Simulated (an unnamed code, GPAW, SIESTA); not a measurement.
One structure in several programs: K2Se (Fm-3m, 3 atoms in the cell)

Relaxation of cell and atoms.

```xyz
3
Lattice="0.0000 3.8360 3.8360 3.8360 0.0000 3.8360 3.8360 3.8360 0.0000" Properties=species:S:1:pos:R:3 pbc="T T T"
K      1.9180     1.9180     1.9180
K      5.7539     5.7539     5.7539
Se     0.0000     0.0000     0.0000
```

Shared settings, as the unnamed code writes them: kpoints.mp_grid.grid = 8 8 8; scf.occupations.method = fixed. Potentials and cutoffs stand in the table.

```csv
code,model,final volume (Å³/atom),gap on the mesh (eV),cutoff
SIESTA,"LDA PW92, numerical atomic orbitals DZP, PseudoDojo LDA standard norm-conserving potentials (rewritten from UPF to PSML)",34.71,1.884,grid 350 Ry
GPAW,"LDA (Perdew-Wang 92), GPAW PAW datasets LDA (gpaw-data 1.0.1)",34.45,2.084,550 eV
unnamed code,"LDA (PW92), default PAW files made with PBE",34.54,2.072,default
```

Gaps are read on the mesh.

The spread over the programs that give each value: final volume within 0.26 Å³/atom; gap on the mesh within 0.200 eV.

SIESTA uses small atom-centred bases, whose incompleteness enters pressures, forces and empty levels differently from a plane-wave cutoff. The programs treat the finite-basis stress differently while the cell relaxes: the unnamed code adds an estimate of it.

The starting cell comes from a database of computed structures (which also holds hypothetical and non-ambient phases and stackings), without a prior relaxation at this level.

Keys are those of the unnamed code.
